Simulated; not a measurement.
Al (fcc), Σ17 (223) [1-10] symmetric tilt. One Ga atom replaces one Al atom in a bicrystal of 32 atoms (one solute to 34 Å² of one boundary, a high coverage); atoms relaxed, cell held. Energies count from the site farthest from both boundaries, which lies only 3.9 Å away; negative means that the solute is drawn to the site. The cell is neutral. k-points: Γ-centred 3×11×2 mesh; occupations: Fermi-Dirac, 0.10 eV; spin polarisation not allowed. No spin-orbit coupling.

Sites tried, by distance from the nearest boundary plane (Å): 0.05, 0.34, 0.89, 1.37.

Task: Does Ga segregate by PBE, and with what energy at each site?

Result: 0.05 Å: 0.04 eV; 0.34 Å: 0.02 eV; 0.89 Å: 0.03 eV; 1.37 Å: -0.03 eV. No site tried binds it by more than 0.05 eV.
